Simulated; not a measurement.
A 70-atom cell of Nb vacancy + As vacancy in NbAs (I4_1md), charge 0, off equilibrium (a step of a relaxation). Method: PBE, PAW (plane waves to 420 eV). 4×4×3 shifted k-points, no spin polarisation. The relaxation began from host sites. No random moves were made, so the site's symmetry is held.

```
70
Lattice="10.422 0.000 0.000 0.000 10.422 0.000 0.000 0.000 11.750" Properties=species:S:1:pos:R:3 pbc="T T T"
Nb     0.000     1.737     8.805
Nb     1.737     0.000     2.930
Nb     1.737     1.737    11.742
As     0.000     0.000    10.782
As     0.000     1.737     1.969
As     1.737     1.737     4.907
Nb     0.000     3.474     5.868
Nb     0.000     5.211     8.805
Nb     1.737     3.474     2.930
Nb     1.737     5.211    11.742
As     0.000     3.474    10.782
As     0.000     5.211     1.969
As     1.737     3.474     7.844
As     1.737     5.211     4.907
Nb     0.000     6.948     5.868
Nb     0.000     8.685     8.805
Nb     1.737     6.948     2.930
Nb     1.737     8.685    11.742
As     0.000     6.948    10.782
As     0.000     8.685     1.969
As     1.737     6.948     7.844
As     1.737     8.685     4.907
Nb     3.474     0.000     5.868
Nb     3.474     1.737     8.805
Nb     5.211     0.000     2.930
Nb     5.211     1.737    11.742
As     3.474     0.000    10.782
As     3.474     1.737     1.969
As     5.211     0.000     7.844
As     5.211     1.737     4.907
Nb     3.474     3.474     5.868
Nb     3.474     5.211     8.805
Nb     5.211     3.474     2.930
Nb     5.211     5.211    11.742
As     3.474     3.474    10.782
As     3.474     5.211     1.969
As     5.211     3.474     7.844
As     5.211     5.211     4.907
Nb     3.474     6.948     5.868
Nb     3.474     8.685     8.805
Nb     5.211     6.948     2.930
Nb     5.211     8.685    11.742
As     3.474     6.948    10.782
As     3.474     8.685     1.969
As     5.211     6.948     7.844
As     5.211     8.685     4.907
Nb     6.948     0.000     5.868
Nb     6.948     1.737     8.805
Nb     8.685     0.000     2.930
Nb     8.685     1.737    11.742
As     6.948     0.000    10.782
As     6.948     1.737     1.969
As     8.685     0.000     7.844
As     8.685     1.737     4.907
Nb     6.948     3.474     5.868
Nb     6.948     5.211     8.805
Nb     8.685     3.474     2.930
Nb     8.685     5.211    11.742
As     6.948     3.474    10.782
As     6.948     5.211     1.969
As     8.685     3.474     7.844
As     8.685     5.211     4.907
Nb     6.948     6.948     5.868
Nb     6.948     8.685     8.805
Nb     8.685     6.948     2.930
Nb     8.685     8.685    11.742
As     6.948     6.948    10.782
As     6.948     8.685     1.969
As     8.685     6.948     7.844
As     8.685     8.685     4.907
```

Question: Which atoms (counted from 1) feel the largest forces, and how much energy is released by the end of this relaxation?

Answer: 
```json
[
 {"atom": "As53", "Fx": "0.42", "Fy": "0.00", "Fz": "-0.72", "size (eV/Å)": "0.83"},
 {"atom": "Nb49", "Fx": "-0.54", "Fy": "0.00", "Fz": "0.08", "size (eV/Å)": "0.55"},
 {"atom": "Nb2", "Fx": "0.52", "Fy": "0.00", "Fz": "0.03", "size (eV/Å)": "0.52"},
 {"atom": "As6", "Fx": "-0.20", "Fy": "-0.10", "Fz": "0.40", "size (eV/Å)": "0.46"},
 {"atom": "As22", "Fx": "-0.20", "Fy": "0.10", "Fz": "0.40", "size (eV/Å)": "0.46"}
]
```
Relaxation lowers the energy by 0.25 eV.
